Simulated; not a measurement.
Antifluorite Rb₂S, treated with LDA (plane waves, PAW).

Run with plane-wave cutoff 520 eV, 8×8×8 k mesh, Fermi–Dirac smearing 0.01 eV, scalar-relativistic PAW data made under PBE.

Computed at the level's own relaxed cell.

### Question
Estimate the band gap, smallest direct gap on the k points sampled and lattice constant a that the calculation returns.

### Answer

band gap: 1.90 eV
smallest direct gap on the k points sampled: 2.43 eV
lattice constant a: 7.525 Å

Spin–orbit coupling is not included.

The computed numbers hold no vibrational or temperature effects.

Computing time: around 16 core-seconds (rough).

The program is a code for electronic structure.
